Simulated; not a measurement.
# Worked sum: formation energy of ZnIn2Ga2O7 (P-6m2) from the elements

This concerns the formation energy of ZnIn2Ga2O7 (P-6m2) from the elements. Reaction: 2 Ga (Cmce) + Zn (hcp) + 2 In (I4/mmm) + 7/2 O2 (gas) → ZnIn2Ga2O7 (P-6m2). The sign is products less reactants. The value is per atom of the solid.

ZnIn2Ga2O7 (P-6m2), 24 atoms in the cell; this is a structure built by hand that this text hasn't matched to a measured one. Conventional cell: a = b = 3.359 Å, c = 29.641 Å, α = β = 90.00°, γ = 120.00°.

The program with PAW potentials; structures come from PBE relaxations, nuclei static, no net charge. The program runs with its default PAW set. Other levels take these structures. The lattices are those relaxed with PBE, so at other levels the solids can be strained. Larger cells are relaxed from a start prepared with the learned potential CHGNet, on a coarser mesh till forces fall under 0.03 eV/Å, which some starts already meet. A dispersion term (D3(BJ), or D4 for r2SCAN) was computed beside these levels and is taken off wherever the name lacks it. The runs are scalar-relativistic, without spin-orbit coupling.

Total energies of the cells in eV, at zero smearing width. They compare only within one column; the weights balance every element.

| cell | atoms | weight | r2SCAN |
|---|---|---|---|
| ZnIn2Ga2O7 (P-6m2) | 24 | +1 | -52229.19106 |
| Ga (Cmce) | 4 | −1 | -15161.02595 |
| Zn (hcp) | 2 | −1 | -6651.32185 |
| In (I4/mmm) | 1 | −4 | -5611.81083 |
| O2 (gas) | 2 | −7 | -1131.96020 |

r2SCAN: (-52229.19106) − (-15161.02595) − (-6651.32185) − 4 × (-5611.81083) − 7 × (-1131.96020) = -45.879 eV; dividing by 24 atoms gives -1.91 eV/atom.

What follows from the r2SCAN value: A formula unit of ZnIn2Ga2O7 has 12 atoms, so it forms with -1.9116 × 12 = -22.939 eV, or -2213.3 kJ/mol at 96.485 kJ/mol per eV.
